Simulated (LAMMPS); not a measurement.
An MD run on a melt made from CeO2 (fluorite), 324 atoms, at 2970 K and 0 GPa, brought to that temperature within a few picoseconds.

Level of theory: classical MD, Buckingham potential of Woodley, Battle, Gale and Catlow, Phys. Chem. Chem. Phys. 1, 2535 (1999), used with rigid ions (no shells), PPPM sums, short-range terms cut at 10 Å, modified for these runs by an r^-4 repulsive force inside the short-range force's maximum (LAMMPS).

* **state found**: slow or partial motion within 42 ps, no clear phase
* **density**: 3.28 ± 0.03 g/cm³
* **volume per atom**: 29.1 ± 0.3 Å³
* **enthalpy per atom**: -34.307 ± 0.006 eV
* **first peak of g(r), Ce-O**: 2.01 Å, height 12.6
* **coordination number of Ce by O**: 4.10 (counted to 3.10 Å)
* **coordination number of O by Ce**: 2.05 (counted to 3.10 Å)
* **most common O-Ce-O angle**: in the 3° bin centred on 106.5° (mean of all 108°)
* **most common Ce-O-Ce angle**: in the 3° bin centred on 154.5° (mean of all 150°)
* **cost**: around 10 core-minutes (rough)

Caution: enthalpy drifts during the constant-pressure average: a transition or slow ageing; fluctuation values are void. Caution: the potential ionic pair potential woodley1999 is fitted for structure prediction of static crystals. Here it gives an open network of four-coordinated Ce, at over twice the volume per atom of its own fluorite crystal at 0 K (13.2 Å³). Take this as a failure of the potential, not as the structure or density of real molten CeO2.

States go by the mean squared displacement: a species diffuses where it passes 1.5 Å², still rises and gives D over 1e-6 cm²/s; a crystal has left its structure where atoms lie 0.35 Å off their sites on average or a cubic box changes its shape by 3 %.

Errors shown are sampling errors alone. Density, volume and enthalpy are from the constant-pressure run at 0 GPa; g(r), coordination, angles and displacements are from the constant-volume run after it, whose mean pressure was about 1 GPa.

| r (Å) | g(r), Ce-O |
|---|---|
| 1.660 | 0.000 |
| 1.700 | 0.019 |
| 1.740 | 0.036 |
| 1.780 | 0.427 |
| 1.820 | 1.23 |
| 1.860 | 3.13 |
| 1.900 | 5.58 |
| 1.940 | 9.92 |
| 1.980 | 11.2 |
| 2.020 | 12.6 |
| 2.060 | 11.2 |
| 2.100 | 8.88 |
| 2.140 | 6.73 |
| 2.180 | 4.86 |
| 2.220 | 3.52 |
| 2.260 | 1.89 |
| 2.300 | 1.17 |
| 2.340 | 0.871 |
| 2.380 | 0.402 |
| 2.420 | 0.277 |
| 2.460 | 0.269 |
| 2.500 | 0.121 |
| 2.540 | 0.076 |
| 2.580 | 0.090 |
| 2.620 | 0.071 |
| 2.660 | 0.092 |
| 2.700 | 0.037 |
| 2.740 | 0.072 |
| 2.780 | 0.028 |
| 2.820 | 0.041 |
| 2.860 | 0.040 |
| 2.900 | 0.019 |
| 2.940 | 0.081 |
| 2.980 | 0.012 |
| 3.020 | 0.036 |
| 3.060 | 0.023 |
| 3.100 | 0.051 |
| 3.140 | 0.027 |
| 3.180 | 0.027 |
| 3.220 | 0.031 |
| 3.260 | 0.056 |
| 3.300 | 0.050 |
| 3.340 | 0.044 |
| 3.380 | 0.085 |
| 3.420 | 0.083 |
| 3.460 | 0.086 |
| 3.500 | 0.071 |
| 3.540 | 0.147 |
| 3.580 | 0.123 |
| 3.620 | 0.124 |
| 3.660 | 0.154 |
| 3.700 | 0.138 |
| 3.740 | 0.205 |
| 3.780 | 0.220 |
| 3.820 | 0.204 |
| 3.860 | 0.258 |
| 3.900 | 0.260 |
| 3.940 | 0.297 |
| 3.980 | 0.383 |
| 4.020 | 0.392 |
| 4.060 | 0.401 |
| 4.100 | 0.480 |
| 4.140 | 0.521 |
| 4.180 | 0.626 |
| 4.220 | 0.590 |
| 4.260 | 0.725 |
| 4.300 | 0.891 |
| 4.340 | 0.831 |
| 4.380 | 0.920 |
| 4.420 | 0.970 |
| 4.460 | 1.12 |
| 4.500 | 1.17 |
| 4.540 | 1.16 |
| 4.580 | 1.29 |
| 4.620 | 1.37 |
| 4.660 | 1.46 |
| 4.700 | 1.43 |
| 4.740 | 1.53 |
| 4.780 | 1.55 |
| 4.820 | 1.54 |
| 4.860 | 1.64 |
| 4.900 | 1.68 |
| 4.940 | 1.63 |
| 4.980 | 1.59 |
| 5.020 | 1.66 |
| 5.060 | 1.80 |
| 5.100 | 1.73 |
| 5.140 | 1.64 |
| 5.180 | 1.62 |
| 5.220 | 1.57 |
| 5.260 | 1.59 |
| 5.300 | 1.55 |
| 5.340 | 1.44 |
| 5.380 | 1.40 |
| 5.420 | 1.37 |
| 5.460 | 1.35 |
| 5.500 | 1.25 |
| 5.540 | 1.10 |
| 5.580 | 1.09 |
| 5.620 | 0.990 |
| 5.660 | 1.00 |

| t (ps) | MSD (Å²), Ce | MSD (Å²), O |
|---|---|---|
| 0.1000 | 0.227 | 0.414 |
| 0.2000 | 0.459 | 0.622 |
| 0.3000 | 0.602 | 0.792 |
| 0.4000 | 0.635 | 0.834 |
| 0.5000 | 0.613 | 0.811 |
| 0.6000 | 0.582 | 0.776 |
| 0.7000 | 0.556 | 0.758 |
| 0.8000 | 0.541 | 0.751 |
| 0.9000 | 0.530 | 0.746 |
| 1.100 | 0.542 | 0.759 |
| 1.200 | 0.552 | 0.763 |
| 1.400 | 0.590 | 0.816 |
| 1.700 | 0.626 | 0.860 |
| 1.900 | 0.629 | 0.857 |
| 2.200 | 0.643 | 0.880 |
| 2.600 | 0.647 | 0.901 |
| 3.000 | 0.689 | 0.932 |
| 3.400 | 0.705 | 0.970 |
| 3.900 | 0.722 | 1.000 |
| 4.500 | 0.742 | 1.03 |
| 5.200 | 0.777 | 1.06 |
| 6.100 | 0.836 | 1.15 |
| 7.000 | 0.849 | 1.18 |
| 8.100 | 0.933 | 1.28 |
| 9.300 | 0.998 | 1.38 |
| 10.70 | 1.06 | 1.45 |
| 12.40 | 1.14 | 1.56 |
| 14.20 | 1.21 | 1.65 |
| 16.40 | 1.30 | 1.77 |
| 18.90 | 1.46 | 1.94 |
| 21.80 | 1.57 | 2.09 |
| 25.20 | 1.74 | 2.32 |
